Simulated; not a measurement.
## By hand: formation energy of the neutral O_N + V_B in BN (zinc blende, F-43m)

We look at the formation energy of the neutral O_N + V_B in BN (zinc blende, F-43m). Reaction: 107 BN (zinc blende) + 1/2 O2 (gas) → cell A.

A: a supercell of 216 sites of BN (zinc blende, F-43m) with one empty B site amid 3 N and the O; O on a N site (3 B at 1.54 Å); the closest two of these centres are 1.7 Å apart; spin state with PBE: parallel moments, net moment 2.0 μB a cell.

Method: PAW, neutral cells at 0 K with nuclei at rest, on structures from PBE. The program runs with its PAW set soft_1. Other levels take these structures. The lattices are those relaxed with PBE, so at other levels the solids can be strained, which adds to the spread. Larger cells are relaxed from a start prepared with the learned potential CHGNet, on a coarser mesh till forces fall under 0.03 eV/Å, which some starts already meet. A dispersion term (D3(BJ), or D4 for r2SCAN) was computed beside these levels and is taken off wherever the name lacks it. Space groups of crystals are read within 0.01 Å. Spin states are those reached from the starting moments, not proven ground states. Mesh and cell size may move defect energies by 0.1 eV or more. The value holds for the reservoirs listed; other chemical potentials shift it.

Total energies of the cells in eV, at zero smearing width. They compare only within one column; the weights balance every element.

```tsv
cell	atoms	weight	PBE	PBE+D3(BJ)
A: BN:O_N + V_B	215	+1	-58587.05981	-58631.38591
BN (zinc blende)	216	−107/108	-58566.24816	-58611.09888
O2 (gas)	2	−1/2	-1129.95062	-1129.95795
```

PBE: (-58587.05981) − 107/108 × (-58566.24816) − 1/2 × (-1129.95062) = 1.884 eV.

PBE+D3(BJ): (-58631.38591) − 107/108 × (-58611.09888) − 1/2 × (-1129.95795) = 1.997 eV.
